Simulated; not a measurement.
Checking a run of the unnamed code on LiTaO3 (R3c, 10 atoms in the cell). The aim is a self-consistent single point with DFT, revPBE, plane waves, PAW files made with PBE.

Cell that was meant: a = 5.4659 Å, b = 5.4659 Å, c = 5.4659 Å, α = 55.90°, β = 55.90°, γ = 55.90°.

Part of the input:

Unnamed-code input:
```yaml
    - { symbol: O, position: [0.633270, 0.885690, 0.275530] }
    - { symbol: O, position: [0.885690, 0.275530, 0.633270] }
    - { symbol: O, position: [0.275530, 0.633270, 0.885690] }
basis:
  ecutwfc: 145.0
kpoints:
  mp_grid: { grid: [8, 8, 8] }
hamiltonian:
  xc: revpbe
  pseudopotentials: { paw: { folder: ./paw }, kind: paw }
scf:
  occupations: { method: gaussian, width: 0.02 }
output:
  forces: true
  eigenvalues: true
```

Output, abridged:

```
   [... lines left out ...]
PAW frozen core: O, regenerated for the run's functional, and the local potential with it
Initial density: superposition of atomic densities (chi_scale 0.1, normalization cell, long waves kept (reshape's long-wave potential 0.00 eV rms))
Initial wavefunctions: pseudopotential atomic-orbital guess
Eigensolver: davidson
Functional: x = revpbe(κ = 1.245, μ = 0.2195149727645171), c = pbe(β = 0.06672455060314922)
SCF iter   1: F=—  HF=-23585.666995 eV  |F-HF|=—  |Δ(HF+E_count)|=         —  Δρ=3.26e-1  dr2=4.59e1  ethr=3.10e-3  ⟨swp⟩=6.4  Hψ=11534  notcnv=0  defer=2
all-band conjugate gradients solve this SCF's bands
preconditioner: auto → Resta (q_TF=auto, 2.540 Å⁻¹)
SCF iter   2: F=—  HF=-23571.942629 eV  |F-HF|=—  |Δ(HF+E_count)|=    1.37e1  Δρ=1.62e-1  dr2=9.83e0  ethr=3.10e-3  ⟨swp⟩=2.5  Hψ=5819  notcnv=0  defer=226
   [... lines left out ...]
SCF iter   6: F=—  HF=-23568.353053 eV  |F-HF|=—  |Δ(HF+E_count)|=   2.26e-4  Δρ=1.82e-4  dr2=4.28e-5  ethr=5.20e-7  ⟨swp⟩=2.0  Hψ=3662  notcnv=0  defer=226
SCF iter   7: F=—  HF=-23568.352619 eV  |F-HF|=—  |Δ(HF+E_count)|=   4.34e-4  Δρ=3.03e-5  dr2=1.07e-6  ethr=6.29e-8  ⟨swp⟩=2.0  Hψ=3805  notcnv=0  defer=226
SCF iter   8: F=-23568.352620 eV  HF=-23568.352620 eV  |F-HF|=9.13e-9  |Δ(HF+E_count)|=   1.03e-6  Δρ=5.01e-6  dr2=2.57e-8  ethr=1.47e-10  ⟨swp⟩=11.6  Hψ=12643  notcnv=0
SCF 1 converged in 8 iterations: F = -23568.352620 eV  dr2 = 2.57e-8
Free energy (F): -23568.352620 eV
Internal energy: -23568.352620 eV  (E = F + TS)
E sigma→0 (E₀):  -23568.352620 eV
Fermi energy:    10.813253 eV
--- Forces (eV/Å), atoms counted from 1 ---
  atom   1  Li    -0.00000000    -0.00000002    -0.64450133
  atom   2  Li    -0.00000000    -0.00000002    -0.64450133
  atom   3  Ta    -0.00000000    -0.00000007    -2.00234840
  atom   4  Ta    -0.00000000    -0.00000007    -2.00234840
  atom   5  O      0.13589534     0.55723792     0.88230538
  atom   6  O     -0.55052984    -0.16093009     0.88230540
  atom   7  O      0.41463450    -0.39630773     0.88230541
  atom   8  O     -0.41463450    -0.39630773     0.88230541
   [... lines left out ...]
  atom  10  O      0.55052984    -0.16093009     0.88230540
--- Stress (GPa, compression-positive) ---
       29.092022       0.000000       0.000000
        0.000000      29.092022      -0.000000
        0.000000      -0.000000      26.085559
  P = ⅓ Tr σ = 28.0899 GPa (280.899 kbar)
  The stress holds the Pulay correction. Without it, at fixed plane waves, as pw.x and ABINIT print it: P = -510.9850 GPa
```

Question: Is anything amiss in this input, and did it matter?

Answer: The run is not sound. The fault is a basis or grid far too coarse for these potentials. The error of an incomplete plane-wave basis or grid does not cancel at such settings. To fix it, restore the cutoff that the potentials need and check convergence. The run converged in 8 iterations without an error; against the sound input the free energy goes up by 15.1 eV/atom, the pressure goes from 9.16 to 28.09 GPa, the largest force goes from 0.171 to 2.002 eV/Å and the gap on the mesh goes from 3.971 to 3.760 eV. At a fixed set of plane waves, without the program's Pulay estimate, the pressure is -510.99 GPa against 8.81 GPa.

The sound input it was made from differs as follows (other fixes are possible). Only the cutoff matters, which goes back to the default of 420 eV; the smearing width is 0.02 eV in both, with or without the unit written out:
```diff
-basis:
-  ecutwfc: 145.0
-  occupations: { method: gaussian, width: 0.02 }
+  occupations: { method: gaussian, width: 0.02 eV }
```

With that input, the run converged in 8 iterations: free energy E − TS (on the zero of these files) -23719.2037 eV; top of the valence band (on the code's own zero) 7.87 eV; gap on the k-point mesh 3.97 eV; pressure 9.16 GPa; largest force (vector length) 0.171 eV/Å (DFT, revPBE, plane waves, PAW files made with PBE).

On the sound input: the starting cell comes from a database of computed structures (which also holds hypothetical and non-ambient phases and stackings), without a prior relaxation at this level. Its lattice was rescaled by a random factor within 2.5 % of one. Spin-orbit coupling is off. With a pressure of about 9 GPa the cell is away from its equilibrium volume at this level. The unnamed code's pressure includes its estimate of the finite-basis (Pulay) stress.
